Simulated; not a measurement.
Consider TiS2 in the CdI2 type structure (space group P-3m1, No. 164; a = 3.410 Å, c = 5.741 Å; layered, stacked along the Cartesian z axis).

The other end (x = 1) is SnS₂ in the CdI2 type structure (space group P-3m1, No. 164; layered, stacked along the Cartesian z axis): 23.08 Å³/atom, gap 1.76 eV.

Calculations: r2SCAN+rVV10/PAW, no spin-orbit coupling.

For the base:

| Quantity | Value |
|---|---|
| Volume per atom | 19.27 Å³ |

Now apply this change: Sn replaces 25.0 % of the Ti, ordered in a cell of 12 atoms (starting symmetry P2/m) and fully relaxed.

Starting cell:

```yaml
crystal:
  lattice:
    - [-3.46527, 0.00000, 0.00000]
    - [0.00000, -6.00202, 0.00000]
    - [0.00000, 0.00000, 11.66758]
  atoms:
    - { symbol: Ti, position: [0.00000, 0.00000, 0.00000] }
    - { symbol: Ti, position: [0.00000, 0.00000, 0.50000] }
    - { symbol: Sn, position: [0.50000, 0.50000, 0.00000] }
    - { symbol: Ti, position: [0.50000, 0.50000, 0.50000] }
    - { symbol: S, position: [0.00000, 0.66667, 0.12246] }
    - { symbol: S, position: [0.00000, 0.66667, 0.62246] }
    - { symbol: S, position: [0.50000, 0.16667, 0.12246] }
    - { symbol: S, position: [0.50000, 0.16667, 0.62246] }
    - { symbol: S, position: [0.50000, 0.83333, 0.37754] }
    - { symbol: S, position: [0.50000, 0.83333, 0.87754] }
    - { symbol: S, position: [0.00000, 0.33333, 0.37754] }
    - { symbol: S, position: [0.00000, 0.33333, 0.87754] }
```

Q: Estimate the effect on the mixing energy.

A: The mixing energy is +0.05 eV/atom (to 0.01 eV only: unlike meshes or grids).

Q: Estimate the effect on the volume per atom.

A: The volume per atom grows by 1.11 Å³ to 20.38 Å³.

Q: Estimate the effect on the mean first-shell distances.

A: The mean first-shell distances is Ti–S 2.440 Å (end compound 2.419 Å), Sn–S 2.530 Å (end compound 2.571 Å).

Each cell is one ordered arrangement of few atoms, which overstates ordering effects compared with a random alloy. Stability against distortions was not tested. All final runs are without spin polarisation. A zero or small gap of Ti3SnS8 and TiS2 can be the functional's error rather than a property of the material.
